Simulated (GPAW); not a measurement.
## σyy against uniaxial strain in rock-salt SrO (space group 225): C12 (GPAW, LDA)

```
CELL_PARAMETERS angstrom
      0.00000     2.53839     2.53839
      2.50032     0.00000     2.53839
      2.50032     2.53839     0.00000
ATOMIC_POSITIONS crystal
  Sr 0.00000 0.00000 0.00000
  O  0.50000 0.50000 0.50000
```

Method: LDA (Perdew-Wang 92), GPAW PAW datasets LDA (gpaw-data 1.0.1) (plane waves; GPAW). Settings: mode = pw; ecut = 1040 eV; xc = LDA; kpts = 12 12 12; mesh shift (steps) = 0 0 0; occupations.name = fermi-dirac; occupations.width = 0.01 eV; nbands = -8; convergence.density = 1e-06 e/electron; convergence.energy = 1e-06 eV/electron; convergence.bands = -6; symmetry.symmorphic = false; symmetry.tolerance = 0.0005; maxiter = 120. The cell above is the first row's. The rows stretch one cube axis (x) by the strain ε and hold the other two. Stress is positive in tension. In all rows fractional positions and the k mesh are held.

| ε (%) | σyy (GPa) |
|---|---|
| -1.5 | ? |
| -1.0 | -0.51 |
| -0.5 | -0.25 |
| 0.0 | 0.02 |
| 0.5 | 0.27 |
| 1.0 | 0.52 |
| 1.5 | 0.77 |
| 2.0 | 1.00 |

Fit σyy of the 7 rows that show it with a parabola. Least squares gives σyy = 0.016 + 0.5169·ε - 0.0119·ε². Residuals (row less fit): 0.003, -0.005, 0.004, -0.001, -0.001, 0.005, -0.002; standard error 0.005 (degrees of freedom: 4). The slope at ε = 0, 0.5169 GPa per cent, gives C12 ≈ 100 × 0.5169 = 52 GPa, for the static lattice.

Estimate the missing σyy (ε = -1.5); what did the run itself give?

σyy = 0.016 + 0.5169 × (-1.5) - 0.0119 × (-1.5)² = -0.786 GPa. The calculation gives -0.79 GPa, which the fit meets to the printed digits. The row lies outside the fitted rows, so this is an extrapolation. From the scatter of the fitted rows alone, a prediction at this place has a standard error of 0.008 GPa, so the miss is 0.5 times that.

Carrying the step between the two nearest rows on in a straight line would have given -0.77, off by 0.02; series whose last step already gives the withheld value aren't shown. The reference cell has the volume at which an earlier scan in this program and functional put its minimum by a fit. The runs keep the symmetry of the cell, so they don't test it for distortions. The unstrained cell stands at a pressure of -0.02 GPa, and the constants belong to that pressure. By symmetry this strain leaves no force on the atoms; the largest in the rows is 0.000 eV/Å. Cutoffs and mesh are single choices, not tested for convergence of this quantity. Series with a scatter that would blur these digits, or in which a gap closes, are not shown. Strain series were run only where this level's volume lies within 10 % of a first guess from the measured size.
